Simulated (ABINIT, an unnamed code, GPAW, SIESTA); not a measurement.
Code comparison for a (100) slab of CdS (cut from a parent of space group no. 186; 8 atoms in the cell)

Self-consistent single point.

```yaml
crystal:
  lattice:
    - [4.16884, 0.00000, 0.00000]
    - [0.00000, 6.77962, 0.00000]
    - [0.00000, 0.00000, 18.81380]
  atoms:
    - { symbol: Cd, position: [0.82203, 0.49123, 0.43575] }
    - { symbol: Cd, position: [0.32820, 0.01404, 0.37295] }
    - { symbol: Cd, position: [0.31621, 0.50352, 0.63079] }
    - { symbol: Cd, position: [0.82389, 0.00230, 0.56644] }
    - { symbol: S, position: [0.81505, 0.87140, 0.43393] }
    - { symbol: S, position: [0.31256, 0.36929, 0.37205] }
    - { symbol: S, position: [0.31181, 0.87431, 0.62335] }
    - { symbol: S, position: [0.84168, 0.38191, 0.56476] }
```

Shared settings, as the unnamed code writes them: kpoints.mp_grid.grid = 2 2 1; scf.occupations.method = fermi_dirac; scf.occupations.width = 0.1 eV. Potentials and cutoffs stand in the table.

```tsv
code	model	largest force (eV/Å)	gap on the mesh (eV)	cutoff
SIESTA	GGA PBE, numerical atomic orbitals DZP, PseudoDojo PBE standard norm-conserving potentials (rewritten from UPF to PSML)	1.300	1.100	grid 350 Ry
ABINIT	PBE, PAW (JTH v2.0 PBE PAW)	1.178	0.915	42 Ry
GPAW	PBE, GPAW PAW datasets PBE (gpaw-data 1.0.1)	1.205	0.914	600 eV
unnamed code	PBE, PAW files	1.176	0.934	default
```

Size of the force on each atom (eV/Å): Sizes of forces hide their directions.

| code | Cd1 | Cd2 | Cd3 | Cd4 | S5 | S6 | S7 | S8 |
|---|---|---|---|---|---|---|---|---|
| SIESTA | 0.425 | 0.992 | 1.300 | 0.500 | 0.503 | 0.684 | 0.866 | 1.135 |
| ABINIT | 0.391 | 0.876 | 1.178 | 0.437 | 0.467 | 0.631 | 0.834 | 1.055 |
| GPAW | 0.384 | 0.899 | 1.205 | 0.440 | 0.469 | 0.600 | 0.810 | 1.042 |
| unnamed code | 0.391 | 0.872 | 1.176 | 0.437 | 0.472 | 0.618 | 0.828 | 1.046 |

Gaps are read on the mesh.

On the unnamed code's run: spin polarisation is off, though cut faces can carry moments; a gap of a slab can lie between surface states.

The spread over the programs that give each value: largest force within 0.124 eV/Å; gap on the mesh within 0.186 eV.

SIESTA uses small atom-centred bases, whose incompleteness enters pressures, forces and empty levels differently from a plane-wave cutoff. In the gap, SIESTA (by 0.185) lies more than 0.12 eV from the median of the plane-wave programs. In the force vectors, SIESTA (by 0.129) lies more than 0.08 eV/Å from the median of the plane-wave programs.

On the base mesh (3 2 1) the same programs gave: unnamed-code gap on the mesh 0.963 eV; ABINIT gap on the mesh 0.942 eV; SIESTA gap on the mesh 1.127 eV.

The starting cell comes from a database of computed structures (which also holds hypothetical and non-ambient phases and stackings), without a prior relaxation at this level. The slab is cut from that crystal, and its faces are unrelaxed. Its atoms were displaced at random.

Left out of this page: CP2K (on another mesh).

Keys are those of the unnamed code.
